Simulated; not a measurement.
## A computed series for SnO: pressure series

The parent structure is SnO in the litharge type structure (space group P4/nmm, No. 129; a = 3.837 Å, c = 4.759 Å; layered, stacked along the Cartesian z axis).

Cell and atoms are relaxed at each pressure.

Method: PBE-D3(BJ), PAW, cutoff 420 eV, without spin-orbit coupling.

Computed cases, in order: pressure −1 GPa; 0 GPa (base); pressure 0.9 GPa; pressure 2.1 GPa; pressure 4.5 GPa; pressure 9 GPa; pressure 15 GPa; pressure 22.5 GPa; pressure 30 GPa.

Task: Between which two neighbouring cases does the band gap open or close?

Result: Between pressure −1 GPa (0.21 eV) and 0 GPa (base) (zero). The whole series: pressure −1 GPa: 0.21 eV; 0 GPa (base): zero; pressure 0.9 GPa: zero; pressure 2.1 GPa: zero; pressure 4.5 GPa: zero; pressure 9 GPa: zero; pressure 15 GPa: zero; pressure 22.5 GPa: zero; pressure 30 GPa: zero.

Load acts through the strain it causes; cell and atoms are relaxed under it. No phonon test of stability was made. No other phases were tried under pressure. The final runs are not spin-polarised. At 0 GPa the bands overlap by only about 0.01 eV, so the gap closes close to 0 GPa at this level, and small changes in the cell or settings could move the closing to the other side. Real SnO is a semiconductor at ambient pressure: the zero gap there is the functional's error, and the real gap closes only at a higher pressure.
